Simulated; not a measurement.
The parent structure is Mn$_{3}$SiN in the anti-perovskite structure (space group Pm-3m, No. 221; a = 3.7191 Å; ferromagnetic; a hypothetical phase, not in the database extracts checked).

The values are results of PBE, no spin-orbit coupling, not measurements.

Before the change:

| Item | Value |
|---|---|
| Magnetic state | ferromagnetic |
| Shortest interatomic distance | 1.860 Å |

The change: the moments start antiparallel in the pattern ↑↓↑↓↑↓ in a 10-atom cell (cell doubled with q = (0, 1/2, 1/2) in the reciprocal basis of the base), and the cell is relaxed again.

Starting cell:

```
Mn3SiN
1.0
   -3.71912     0.00000     0.00000
    0.00000    -3.71912    -3.71912
    0.00000    -3.71912     3.71912
Mn Si N
6 2 2
Cartesian
  0.00000  -5.57868   1.85956
  0.00000  -1.85956   1.85956
 -1.85956  -3.71912  -1.85956
 -1.85956  -3.71912   1.85956
 -1.85956  -5.57868   0.00000
 -1.85956  -1.85956   0.00000
  0.00000   0.00000   0.00000
  0.00000  -3.71912   0.00000
 -1.85956  -5.57868   1.85956
 -1.85956  -1.85956   1.85956
```

Signs of the starting moments, in the order of the atoms: + − + − + − 0 0 0 0.

Problem. What does the calculation give for the shortest interatomic distance after the change?

Solution. The shortest interatomic distance increases by 0.006 Å to 1.866 Å. The run stays antiferromagnetic, and the cell distorts from cubic to orthorhombic (Amm2), so the change is not that of the magnetic order alone in a cubic cell.

Other magnetic orders, which the real material may have, were not ruled out. Stability against distortions was not tested.
